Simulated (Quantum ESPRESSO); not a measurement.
# Predicting one run from its neighbours: the energy against the cutoff, BP (R3m, 2 atoms in the cell)

```xyz
2
Lattice="1.6132 -0.9314 2.6343 0.0000 1.8627 2.6343 -1.6132 -0.9314 2.6343" Properties=species:S:1:pos:R:3 pbc="T T T"
B      0.0000     0.0000     0.0500
P      0.0000     0.0000     1.9757
```

Method: PBE, SSSP 1.1.2 efficiency (PBE) pseudopotentials (plane waves; Quantum ESPRESSO).

Base settings: ecutwfc = 40 Ry; ecutrho = 320 Ry; occupations = smearing; smearing = fermi-dirac; degauss = 0.0036749 Ry; potentials = {B: b_pbe_v1.4.uspp.F.UPF, P: P.pbe-n-rrkjus_psl.1.0.0.UPF}; K_POINTS = automatic 5 5 5 0 0 0; conv_thr = 1e-10 Ry; mixing_beta = 0.4.

The last step of the ladder, which sets the zero, is ecutwfc = 96 Ry.

The starting cell has typed, rounded lattice constants, without a prior relaxation at this level. Its lattice was rescaled by up to half a per cent. One atom was moved a little off its site on purpose. Forces in the cell shown exceed 1 eV/Å.

An empirical form for the window shown: the miss falls exponentially with the largest wave vector, which goes as √cutoff: ln(ΔF) = a + b·√cutoff.

| ecutwfc | √cutoff (√Ry) | F less the last step's (meV/atom) | ln of it |
|---|---|---|---|
| 16 Ry | 4.000 | 363.68 | 5.896 |
| 18 Ry | 4.243 | ? | ? |
| 20 Ry | 4.472 | 151.54 | 5.021 |
| 22 Ry | 4.690 | 92.08 | 4.523 |
| 24 Ry | 4.899 | 55.11 | 4.009 |

Q: Fit the line to the 4 rows given and predict the withheld one.

A: Means: x̄ = 4.5153, ȳ = 4.8622. Σ(x − x̄)(y − ȳ) = -0.9262 and Σ(x − x̄)² = 0.4452, so b = -2.081 and a = ȳ − b·x̄ = 14.259; ΔF halves for each 0.33 in √cutoff. The largest residual of the fitted rows is 0.068. At x = 4.243 the line gives 5.429, that is 228 meV/atom. The run gave 243.70 meV/atom, a miss of 15.70 meV/atom (6 %). The table is a window of a longer ladder. The rows were chosen because the form fits them, the withheld one included, so this shows the method and is no test of the form.

Left out of this page: 10 runs of the series outside the window shown, repeating another row's setting, or not comparable.
